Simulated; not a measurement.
```
CELL_PARAMETERS angstrom
      8.34465     0.00000     0.00000
     -4.17233     7.22668     0.00000
      0.00000     0.00000    27.49000
ATOMIC_POSITIONS crystal
  S  0.23862 0.04819 0.32794
  S  0.38104 0.47625 0.32792
  S  0.52375 0.90479 0.32792
  S  0.66667 0.33333 0.32801
  S  0.80957 0.76138 0.32794
  S  0.95181 0.19043 0.32794
  S  0.09521 0.61896 0.32792
  Mo 0.19021 0.23851 0.38489
  Mo 0.33333 0.66667 0.38490
  Mo 0.47664 0.09542 0.38505
  Mo 0.61877 0.52336 0.38505
  Mo 0.76149 0.95170 0.38489
  Mo 0.90458 0.38123 0.38505
  Mo 0.04830 0.80979 0.38489
  S  0.23865 0.04897 0.44165
  S  0.38040 0.47646 0.44201
  S  0.52354 0.90394 0.44201
  S  0.66667 0.33333 0.44223
  S  0.81031 0.76135 0.44165
  S  0.95103 0.18969 0.44165
  S  0.09606 0.61960 0.44201
  S  0.33333 0.66667 0.55777
  S  0.18969 0.95103 0.55835
  S  0.47646 0.38040 0.55799
  S  0.76135 0.81031 0.55835
  S  0.61960 0.09606 0.55799
  S  0.90394 0.52354 0.55799
  S  0.04897 0.23865 0.55835
  Mo 0.38123 0.90458 0.61495
  Mo 0.23851 0.19021 0.61511
  Mo 0.52336 0.61877 0.61495
  Mo 0.80979 0.04830 0.61511
  Mo 0.66667 0.33333 0.61510
  Mo 0.95170 0.76149 0.61511
  Mo 0.09542 0.47664 0.61495
  S  0.33333 0.66667 0.67199
  S  0.19043 0.95181 0.67206
  S  0.47625 0.38104 0.67208
  S  0.76138 0.80957 0.67206
  S  0.61896 0.09521 0.67208
  S  0.90479 0.52375 0.67208
  S  0.04819 0.23862 0.67206
```

Level of theory: PBE+D3(BJ) (plane waves to 420 eV, PAW). No spin–orbit coupling; the runs are not spin-polarised; PBE gaps are too small against experiment. Its k-point mesh 4×4×1, Fermi–Dirac width 0.01 eV. A dipole correction is on.

Question: Name the layers and their stacking, and give its binding and gap.

Answer: 2 layers of MoS2, twisted by 21.8° (MoS2 trigonal-prismatic (1H)).
| Quantity | Result |
|---|---|
| step of the vacuum level across the stack (top less bottom) | 0.00 eV |
| interaction energy of the frozen layers | -26.1 meV/Å² |
| interaction energy without the D3 term at this geometry | +6.5 meV/Å² |
| PBE gap over the mesh and listed points off it | 1.40 eV |
| valence and conduction edges under the vacuum level of the lower face | 5.55 and 4.15 eV |
